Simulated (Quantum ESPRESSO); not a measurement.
Output of a Quantum ESPRESSO run (abridged):

```
     G-vector sticks info
     --------------------
     sticks:   dense  smooth     PW     G-vecs:    dense   smooth      PW
     Sum         777     621    185                96753    69073   10929

     bravais-lattice index     =            6
     lattice parameter (alat)  =       7.0211  a.u.
     unit-cell volume          =    2026.2721 (a.u.)^3
     number of atoms/cell      =            8
     number of atomic types    =            2
     number of electrons       =        64.00
     number of Kohn-Sham states=           38
     kinetic-energy cutoff     =      40.0000  Ry
     charge density cutoff     =     200.0000  Ry
     scf convergence threshold =      1.0E-09
     mixing beta               =       0.3000
     number of iterations used =            8  local-TF  mixing
     Exchange-correlation= SLA  PW   PSX  PSC
                           (   1   4  10   8   0   0   0)

     crystal axes: (cart. coord. in units of alat)
               a(1) = (   1.000000   0.000000   0.000000 )
               a(2) = (   0.000000   1.000000   0.000000 )
               a(3) = (   0.000000   0.000000   5.854371 )

     reciprocal axes: (cart. coord. in units 2 pi/alat)
               b(1) = (  1.000000  0.000000  0.000000 )
               b(2) = (  0.000000  1.000000  0.000000 )
               b(3) = (  0.000000  0.000000  0.170813 )

     ./o_pbesol_v1.2.uspp.F.UPF
     Pseudo is Ultrasoft + core correction, Zval =  6.0
     Using radial grid of  737 points,  5 beta functions with:
     Q(r) pseudized with  8 coefficients,  rinner =    0.900   0.900   0.900
                                                       0.900   0.900

     ./sr_pbesol_v1.uspp.F.UPF
     Pseudo is Ultrasoft + core correction, Zval = 10.0
     Using radial grid of  883 points,  6 beta functions with:
     Q(r) pseudized with  6 coefficients,  rinner =    1.400   1.400   1.400
                                                       1.400   1.400

     atomic species   valence    mass     pseudopotential
     O                 6.00    15.99900     O ( 1.00)
     Sr               10.00    87.62000     Sr( 1.00)

     16 Sym. Ops., with inversion, found ( 8 have fractional translation)

   Cartesian axes

     site n.     atom                  positions (alat units)
         1        O      tau(   1) = (   0.0000000   0.0000000   2.5794710  )
         2        O      tau(   2) = (   0.5000000   0.5000000   1.8840419  )
         3        O      tau(   3) = (   0.0000000   0.0000000   3.9703290  )
         4        O      tau(   4) = (   0.5000000   0.5000000   3.2749000  )
         5        Sr     tau(   5) = (   0.5000000   0.5000000   2.5794710  )
         6        Sr     tau(   6) = (   0.0000000   0.0000000   1.8840419  )
         7        Sr     tau(   7) = (   0.5000000   0.5000000   3.9703290  )
         8        Sr     tau(   8) = (   0.0000000   0.0000000   3.2749000  )

     number of k points=     6  Marzari-Vanderbilt smearing, width (Ry)=  0.0100
                       cart. coord. in units 2pi/alat
        k(    1) = (   0.0000000   0.0000000   0.0000000), wk =   0.0800000
        k(    2) = (   0.0000000   0.2000000   0.0000000), wk =   0.3200000
        k(    3) = (   0.0000000   0.4000000   0.0000000), wk =   0.3200000
        k(    4) = (   0.2000000   0.2000000   0.0000000), wk =   0.3200000
        k(    5) = (   0.2000000   0.4000000   0.0000000), wk =   0.6400000
        k(    6) = (   0.4000000   0.4000000   0.0000000), wk =   0.3200000

     Dense  grid:    96753 G-vectors     FFT dimensions: (  32,  32, 192)

     Smooth grid:    69073 G-vectors     FFT dimensions: (  30,  30, 180)

     Initial potential from superposition of free atoms

     starting charge      63.8769, renormalised to      64.0000

     negative rho (up, down):  2.507E-01 0.000E+00

     Self-consistent Calculation

     iteration #  1     ecut=    40.00 Ry     beta= 0.30
     Davidson diagonalization with overlap
     ethr =  1.00E-02,  avg # of iterations =  2.0

     negative rho (up, down):  2.489E-01 0.000E+00

     total energy              =    -410.42236153 Ry
     estimated scf accuracy    <       3.41273455 Ry

     iteration #  2     ecut=    40.00 Ry     beta= 0.30
     Davidson diagonalization with overlap
     ethr =  5.33E-03,  avg # of iterations =  1.0

     negative rho (up, down):  2.473E-01 0.000E+00

     total energy              =    -409.96594456 Ry
     estimated scf accuracy    <       1.53446961 Ry

     iteration #  3     ecut=    40.00 Ry     beta= 0.30
     Davidson diagonalization with overlap
     ethr =  2.40E-03,  avg # of iterations =  2.0

     negative rho (up, down):  2.528E-01 0.000E+00

     total energy              =    -410.16895546 Ry
     estimated scf accuracy    <       0.27286459 Ry

   [... 22 blocks of this kind left out ...]

     iteration # 26     ecut=    40.00 Ry     beta= 0.30
     Davidson diagonalization with overlap
     ethr =  1.86E-12,  avg # of iterations =  3.8

     negative rho (up, down):  2.612E-01 0.000E+00

     total energy              =    -410.11883202 Ry
     estimated scf accuracy    <          2.4E-09 Ry

     iteration # 27     ecut=    40.00 Ry     beta= 0.30
     Davidson diagonalization with overlap
     ethr =  1.86E-12,  avg # of iterations =  2.0

     negative rho (up, down):  2.612E-01 0.000E+00

     End of self-consistent calculation

          k = 0.0000 0.0000 0.0000 (  8559 PWs)   bands (ev):

   -31.3459 -31.3453 -30.9465 -30.8701 -14.2954 -14.1852 -13.8516 -13.4211
   -13.2068 -13.2068 -13.1966 -13.1966 -13.0469 -13.0385 -12.9272 -12.9272
   -12.7663 -12.7663 -12.3247 -12.2006   0.3137   0.3578   1.0509   1.1354
     1.1354   1.1777   1.1777   1.1924   1.5841   1.5841   1.5982   1.5982
     4.1891   4.4695   4.7362   5.2739   5.3262   6.0377

          k = 0.0000 0.2000 0.0000 (  8612 PWs)   bands (ev):

   -31.3328 -31.3325 -30.9277 -30.8656 -14.5328 -14.4767 -14.1095 -14.0463
   -13.5085 -13.3492 -13.1718 -13.1659 -12.9737 -12.8928 -12.8530 -12.7591
   -12.3819 -12.2526 -12.0373 -11.9706   0.1286   0.1564   0.5942   0.6381
     0.8300   0.8479   0.9112   0.9499   1.0666   1.2112   1.2549   1.2633
     4.7289   4.9221   5.6626   5.9072   6.1731   6.7394

   [... 4 blocks of this kind left out ...]

     the Fermi energy is     2.4923 ev

!    total energy              =    -410.11883202 Ry
     estimated scf accuracy    <          1.6E-10 Ry
     smearing contrib. (-TS)   =       0.00000000 Ry
     internal energy E=F+TS    =    -410.11883202 Ry

     The total energy is F=E-TS. E is the sum of the following terms:
     one-electron contribution =   -2124.67890262 Ry
     hartree contribution      =    1080.97695123 Ry
     xc contribution           =    -101.61201463 Ry
     ewald contribution        =     735.19513400 Ry

     convergence has been achieved in  27 iterations

     negative rho (up, down):  2.612E-01 0.000E+00

     Forces acting on atoms (cartesian axes, Ry/au):

     atom    1 type  1   force =     0.00000000    0.00000000   -0.00808821
     atom    2 type  1   force =     0.00000000    0.00000000    0.01963849
     atom    3 type  1   force =     0.00000000    0.00000000   -0.01963849
     atom    4 type  1   force =     0.00000000    0.00000000    0.00808821
     atom    5 type  2   force =     0.00000000    0.00000000   -0.00501376
     atom    6 type  2   force =     0.00000000    0.00000000    0.00488792
     atom    7 type  2   force =     0.00000000    0.00000000   -0.00488792
     atom    8 type  2   force =     0.00000000    0.00000000    0.00501376

     Total force =     0.031627     Total SCF correction =     0.000013

     negative rho (up, down):  2.612E-01 0.000E+00
          total   stress  (Ry/bohr**3)                   (kbar)     P=      -35.45
  -0.00028781   0.00000000   0.00000000          -42.34        0.00        0.00
   0.00000000  -0.00028781   0.00000000            0.00      -42.34        0.00
   0.00000000   0.00000000  -0.00014730            0.00        0.00      -21.67

   JOB DONE.
```

Task: Write an input that gives this output.

Result: Other spellings and defaults could give the same log, and not every line can be read from it. The input that was run (DFT, PBEsol, plane waves, GBRV 1.5 ultrasoft (PBESOL) pseudopotentials):

```fortran
&CONTROL
   calculation = 'scf',
   prefix = 'run',
   outdir = './work',
   pseudo_dir = './',
   tprnfor = .true.,
   tstress = .true.,
/
&SYSTEM
   ibrav = 6,
   celldm(1) = 7.0211111201,
   celldm(3) = 5.854370928446,
   nat = 8,
   ntyp = 2,
   ecutwfc = 40,
   ecutrho = 200,
   occupations = 'smearing',
   smearing = 'cold',
   degauss = 0.0099958,
/
&ELECTRONS
   conv_thr = 1.0d-9,
   mixing_beta = 0.3,
   mixing_mode = 'local-TF',
/
ATOMIC_SPECIES
O     15.9990  o_pbesol_v1.2.uspp.F.UPF
Sr    87.6200  sr_pbesol_v1.uspp.F.UPF
ATOMIC_POSITIONS {alat}
O     0.0000000000    0.0000000000    2.5794709573
O     0.5000000000    0.5000000000    1.8840419434
O     0.0000000000    0.0000000000    3.9703289850
O     0.5000000000    0.5000000000    3.2748999711
Sr    0.5000000000    0.5000000000    2.5794709573
Sr    0.0000000000    0.0000000000    1.8840419434
Sr    0.5000000000    0.5000000000    3.9703289850
Sr    0.0000000000    0.0000000000    3.2748999711
K_POINTS {automatic}
5 5 1  0 0 0
```

The starting cell comes from a database of computed structures (which also holds hypothetical and non-ambient phases and stackings), without a prior relaxation at this level. The slab is cut from that crystal, and its faces are unrelaxed. Its lattice was rescaled in the plane by a random factor within 2.5 % of one. Spin polarisation is off, though cut faces can carry moments; a gap of a slab can lie between surface states.
